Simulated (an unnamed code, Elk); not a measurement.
An Elk input for a self-consistent single point of Li₂Se (P1, 3 atoms in the cell) (DFT, PBE, all-electron FP-LAPW, Elk's shipped species files, APW+lo basis with extra local orbitals):

```
tasks
  0

xctype
  20

rgkmax
  7.5

gmaxvr
  16.0

nxlo
  2

lorbcnd
  .true.

lmaxi
  3

swidth
  0.000734986

maxscl
  100

scale
  1.889726125

avec
    0.0000000000    2.9400000000    2.9400000000
    2.9400000000    0.0000000000    2.9400000000
    2.9400000000    2.9400000000    0.0000000000

atoms
  2
  'Li.in'
  2
  0.2548940000  0.2524600000  0.2409880000    0.0 0.0 0.0
  0.7478490000  0.7396880000  0.7581650000    0.0 0.0 0.0
  'Se.in'
  1
  -0.0027430000  0.0078520000  0.0008470000    0.0 0.0 0.0

ngridk
  5 5 5
```

Question: Give the unnamed-code input for the same structure, mesh, smearing and functional.

Answer: This is the input that was run; spellings and numerical settings could be chosen otherwise.

Unnamed-code input:
```yaml
# Li2Se
crystal:
  lattice:
    - [0.000000, 2.940000, 2.940000]
    - [2.940000, 0.000000, 2.940000]
    - [2.940000, 2.940000, 0.000000]
  atoms:
    - { symbol: Li, position_ang: [1.450737, 1.457893, 1.491621] }
    - { symbol: Li, position_ang: [4.403688, 4.427681, 4.373359] }
    - { symbol: Se, position_ang: [0.025575, -0.005574, 0.015020] }
kpoints:
  mp_grid: { grid: [5, 5, 5] }
hamiltonian:
  xc: pbe
  pseudopotentials: { kind: paw }
scf:
  occupations: { method: fermi_dirac, width: 0.02 eV }
output:
  forces: true
  eigenvalues: true
  stress: true
```

Basis settings and potentials, where a program has them, do not carry over. This input uses DFT, PBE, plane waves, default PAW files.

The starting cell has typed, rounded lattice constants, without a prior relaxation at this level. Its atoms were displaced at random from the sites of space group no. 225. For this run, on top of that: lattice scaled by 0.98.
